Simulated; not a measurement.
The reference is HfN in the rock salt structure (space group Fm-3m, No. 225; a = 4.548 Å; relaxed with 0.1 eV smearing). Axes: x, y, z lie along the cube axes.

All numbers come from PBE (PAW; 420 eV plane waves; without spin-orbit coupling).

Before the change:

* **Shortest interatomic distance**: 2.274 Å

Perturbation: a pure shear with ε_xy = ε_yx = 0.0029, atoms relaxed at fixed cell.

Question: Predict the new energy relative to the base.

Answer: The energy stays essentially unchanged.

Question: How does this affect the stress?

Answer: The stress (xx, yy, zz, yz, xz, xy; compression positive) comes out as (0.0, 0.0, 0.0, 0.0, 0.0, -0.7) GPa.

Question: Predict the new shortest interatomic distance.

Answer: The shortest interatomic distance stays 2.274 Å.

The cells carry an imposed strain or load. Stability against distortions was not tested. The final runs are not spin-polarised. An odd electron count without spin: HfN.
